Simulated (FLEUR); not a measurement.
FLEUR run on CaBr₂ (Pnnm, 6 atoms in the cell): self-consistent single point.

Method of the run: LDA (Perdew-Zunger), all-electron FLAPW (FLEUR), scalar-relativistic valence in FLEUR.

```xyz
6
Lattice="6.6550 0.0000 0.0000 0.0000 6.9055 0.0000 0.0000 0.0000 4.3658" Properties=species:S:1:pos:R:3 pbc="T T T"
Ca     0.0000     0.0000     0.0000
Ca     3.3275     3.4528     2.1829
Br     1.8331     2.2614     0.0000
Br     4.8219     4.6442     0.0000
Br     5.1606     1.1914     2.1829
Br     1.4944     5.7141     2.1829
```

Reference input (self-consistent single point, DFT, PBEsol, all-electron FLAPW (FLEUR), scalar-relativistic valence): Kmax = 3.9 1/bohr; GmaxXC = 11.7 1/bohr; xcFunctional = PBEs; jspins = 1; l_soc = F; mode = hist; fermiSmearingEnergy = 0.0001 Htr; mesh (inpgen div1-3) = 2 2 3; inpgen gamma flag = true; Gmax = 11.7 1/bohr; numbands = 0; maxIterBroyd = 40. This run's input differs from it in these lines:

```diff
@@ -18,3 +18,3 @@
 &comp jspins=1 /
-&exco xctyp='PBEs' /
+&exco xctyp='pz' /
 &kpt div1=2 div2=2 div3=3 gamma=t /
@@ -31,3 +31,3 @@
       <coreElectrons ctail="T" frcor="F" kcrel="0" coretail_lmax="0"/>
-      <xcFunctional name="PBEs" relativisticCorrections="F"/>
+      <xcFunctional name="pz" relativisticCorrections="F"/>
       <magnetism jspins="1"/>
```

Log, with long lists cut:

```
 Iteration:     1   Distance:       3.17423111 me/bohr^3
 Iteration:     2   Distance:       2.94424376 me/bohr^3
 Iteration:     3   Distance:       1.49202562 me/bohr^3
 Iteration:     4   Distance:       0.51890722 me/bohr^3
 Iteration:     5   Distance:       0.44745334 me/bohr^3
   [... 5 lines left out ...]
 Iteration:    11   Distance:       0.00016800 me/bohr^3
 Iteration:    12   Distance:       0.00010951 me/bohr^3
 Iteration:    13   Distance:       0.00003085 me/bohr^3
 Iteration:    14   Distance:       0.00000616 me/bohr^3
 Reset of history
 Run finished successfully
 Stop message:
   Structural relaxation: new displacements generated

[file out, last iteration]
             iter=     15
[...]
          total density-effective poten   -1.8889190194E+04
          total charge density-energy d   -4.2492526850E+02
 Updated energy parameters for spin:           1
[...]
 fermi energy and band-weighting factors:

[...]
FERMIE:
          first approx. to ef    (T=0)  :   0.025287 htr   (energy of the highest occ. eigenvalue)
          number of occ. states  (T=0)  :        192
          first approx. to seigv (T=0)  : -18.275049 htr
          sum of weights of occ. states :  24.000000
          sum of semicore charge        :   0.000000 e
FERHIS:  Fermi-Energy by histogram:
          bandgap                     :   0.158442 htr
   [... lines left out ...]
          charge neutrality (T=0)     :   0.000000    (zero if the highest occ. eigenvalue is "entirely" occupied)
 Direct bandgap for spin            1 :   0.15844184266650838       Htr
 ---->    free energy=                    -11771.4671879842 htr
   [... lines left out ...]
      extrapolation for T->0
 ---->    total electron energy=          -11771.4671879842 htr
 ***** TOTAL FORCES ON ATOMS *****
 TOTAL FORCE FOR ATOM TYPE=  1  X=  0.000   Y=  0.000   Z=  0.000
                       FX_TOT= 0.000000 FY_TOT= 0.000000 FZ_TOT= 0.000000
 TOTAL FORCE FOR ATOM TYPE=  2  X=  3.464   Y=  4.273   Z=  0.000
                       FX_TOT= 0.001393 FY_TOT= 0.000729 FZ_TOT= 0.000000
```

The run converged in 14 iterations. FLEUR gives forces in its relaxation mode, with a further iteration, so its stop message speaks of a relaxation. Against the reference run the gap on the mesh goes from 4.460 to 4.311 eV.

The starting cell comes from a database of computed structures (which also holds hypothetical and non-ambient phases and stackings), without a prior relaxation at this level. Values depend on the basis (sphere radii, cutoffs, local orbitals), which need not be converged.

Cost on one core of a shared machine: roughly 90 s.
